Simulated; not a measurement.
Base system: GaP in the zinc blende structure (space group F-43m, No. 216; a = 5.506 Å).

One thing is altered: a hydrostatic pressure of 2.1 GPa.

Levels (PAW): PBE (420 eV, without spin-orbit coupling); r2SCAN (500 eV, no spin-orbit coupling); HSE06 (420 eV, no spin-orbit coupling); PBE+SOC (420 eV, noncollinear with spin-orbit coupling).

One geometry, relaxed with PBE, under each level:

Notes on the quantities. hole mass: degenerate bands, along [100].

The valence-band top lists the three highest levels at Γ (Kramers pairs under SOC), from the VBM.

| level | band gap | lowest conduction level above the VBM at special points | valence-band top at Γ | electron mass | hole mass | pressure |
|---|---|---|---|---|---|---|
| PBE | 1.60 eV | L 1.66 eV; X 1.67 eV; Γ 1.79 eV; U 2.19 eV | 0.00, 0.00, 0.00 eV | 1.1 mₑ along k, 0.23 mₑ across (off the special points) | 0.11, 0.38, 0.38 mₑ (at Γ) | 2.11 GPa |
| r2SCAN | 1.85 eV | L 2.03 eV; X 1.92 eV; Γ 2.32 eV; U 2.47 eV | – | 1.1 mₑ along k, 0.23 mₑ across (off the special points) | 0.12, 0.37, 0.37 mₑ (at Γ) | -0.36 GPa |
| HSE06 | 2.26 eV | L 2.49 eV; X 2.30 eV; Γ 2.75 eV | – | – | – | – |
| PBE+SOC | 1.57 eV | L 1.63 eV; X 1.64 eV; Γ 1.76 eV; U 2.16 eV | 0.00, 0.00, -0.08 eV | 1.1 mₑ along k, 0.23 mₑ across (off the special points) | 0.14, 0.38 mₑ (at Γ) | 2.09 GPa |

Single points use the geometry relaxed with PBE. Their cutoffs differ, which shifts pressures a little. HSE06 gaps are upper bounds (no full band path). The spin-orbit shifts are approximate. Load acts through the strain it causes; cell and atoms are relaxed under it. Effective masses come from finite differences of ±0.01 Å⁻¹. Along k means along the line from Γ to the band edge. Stability against distortions was not tested. GaP turns to a denser phase only at pressures far above 2.1 GPa; that phase was not computed.
